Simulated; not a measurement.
System: interstitial Cu in BeSe (F-43m) (charge state +1). Level of theory: PBE, PAW (plane waves to 420 eV).

Cell of 64 host sites held at the relaxed PBE lattice; the Γ point alone; Fermi-Dirac width 0.01 eV, spin-restricted; finite-size errors left in. Static, classical nuclei. The charge state is imposed; whether it is stable for some Fermi level was not computed. Sites that were not tried may lie lower.

Barriers: single points on a 2×2×2 k-point mesh shifted by half a step at the bands' geometries.

Relaxed starting cell (atoms counted from 1):

```
CELL_PARAMETERS angstrom
     10.35546     0.00000     0.00000
      0.00000    10.35546     0.00000
      0.00000     0.00000    10.35546
ATOMIC_POSITIONS crystal
  Be 0.99932 0.99919 0.00143
  Be 0.99896 0.99874 0.50111
  Be 0.99895 0.49954 0.00185
  Be 0.99784 0.50203 0.49862
  Be 0.49968 0.99878 0.00184
  Be 0.50213 0.99781 0.49859
  Be 0.50208 0.50199 0.00272
  Be 0.50557 0.50533 0.49515
  Se 0.12260 0.12249 0.37359
  Se 0.12428 0.12416 0.87644
  Se 0.12423 0.62527 0.37535
  Se 0.12258 0.62705 0.87812
  Se 0.62545 0.12413 0.37531
  Se 0.62710 0.12252 0.87808
  Se 0.62723 0.62711 0.37348
  Se 0.62546 0.62527 0.87648
  Be 0.99888 0.24992 0.24984
  Be 0.99797 0.24745 0.75316
  Be 0.99931 0.75024 0.25030
  Be 0.99886 0.75076 0.75068
  Be 0.50220 0.24736 0.24896
  Be 0.50545 0.24433 0.75629
  Be 0.49964 0.75072 0.24986
  Be 0.50221 0.75162 0.75328
  Se 0.12439 0.37475 0.12589
  Se 0.12096 0.37474 0.62587
  Se 0.12475 0.87473 0.12589
  Se 0.12443 0.87472 0.62588
  Se 0.62530 0.37472 0.12582
  Se 0.62889 0.37481 0.62574
  Se 0.62500 0.87475 0.12586
  Se 0.62532 0.87472 0.62588
  Be 0.25008 0.99874 0.24989
  Be 0.24761 0.99785 0.75319
  Be 0.24753 0.50208 0.24900
  Be 0.24425 0.50523 0.75638
  Be 0.75042 0.99920 0.25031
  Be 0.75081 0.99877 0.75066
  Be 0.75083 0.49954 0.24976
  Be 0.75182 0.50204 0.75319
  Se 0.37485 0.12420 0.12588
  Se 0.37486 0.12094 0.62588
  Se 0.37485 0.62523 0.12587
  Se 0.37495 0.62857 0.62586
  Se 0.87483 0.12462 0.12584
  Se 0.87491 0.12418 0.62586
  Se 0.87489 0.62486 0.12582
  Se 0.87482 0.62532 0.62588
  Be 0.24754 0.24741 0.00278
  Be 0.24430 0.24420 0.49542
  Be 0.25007 0.75072 0.00185
  Be 0.24754 0.75156 0.49858
  Be 0.75083 0.25000 0.00180
  Be 0.75187 0.24738 0.49851
  Be 0.75041 0.75029 0.00139
  Be 0.75084 0.75080 0.50102
  Se 0.37490 0.37472 0.37199
  Se 0.37479 0.37473 0.87966
  Se 0.37484 0.87468 0.37539
  Se 0.37488 0.87475 0.87641
  Se 0.87483 0.37476 0.37529
  Se 0.87490 0.37474 0.87639
  Se 0.87492 0.87475 0.37574
  Se 0.87484 0.87478 0.87598
  Cu 0.37517 0.37499 0.62562
```
Cell charge +1.

End state 1 differs by these moves (Å; atoms that move under 0.08 Å are left out):

| atom | element | Δx | Δy | Δz |
|---|---|---|---|---|
| 1 | Be | -0.08 | -0.08 | 0.08 |
| 4 | Be | -0.06 | 0.06 | -0.06 |
| 6 | Be | 0.07 | -0.07 | -0.06 |
| 7 | Be | 0.06 | 0.06 | 0.06 |
| 8 | Be | -0.05 | -0.05 | 0.05 |
| 10 | Se | -0.06 | -0.06 | 0.06 |
| 22 | Be | 0.00 | 0.06 | -0.06 |
| 26 | Se | -0.03 | 0.07 | -0.07 |
| 36 | Be | 0.06 | 0.00 | -0.06 |
| 42 | Se | 0.07 | -0.03 | -0.07 |
| 50 | Be | 0.06 | 0.06 | 0.00 |
| 58 | Se | 0.07 | 0.07 | 0.02 |
| 65 | Cu | -1.30 | -1.31 | 1.29 |

Predict the forward and backward barriers to end state 1 from PBE, PAW.

forward 0.36 eV, backward 0.12 eV; at the saddle point atom 65 has neighbours Be at 2.34, 2 Be at 2.36; 2 Se at 2.29, Se at 2.29, Se at 2.94 Å. The check of the saddle point's order was inconclusive, and it lies on a symmetry element of the cell, where a band can be held.
